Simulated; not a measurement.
# SiO2: pressure series

Start from SiO2 (space group P6_222, No. 180; a = 5.059 Å, c = 5.541 Å).

Cell and atoms are relaxed at each pressure.

Level of theory: r2SCAN (plane waves to 500 eV, PAW, no spin-orbit coupling).

Candidates:
(a) pressure 22.5 GPa
(b) pressure −1 GPa
(c) pressure 2.1 GPa

Base values:

* **Band gap**: 6.30 eV

Task: Order them by band gap, lowest first.

Result: (b) pressure −1 GPa (6.27 eV), (c) pressure 2.1 GPa (6.35 eV), (a) pressure 22.5 GPa (6.42 eV)

Load acts through the strain it causes; cell and atoms are relaxed under it. Whether these cells are dynamically stable was not tested. Competing high-pressure phases were not computed.

The program is a code for electronic structure.
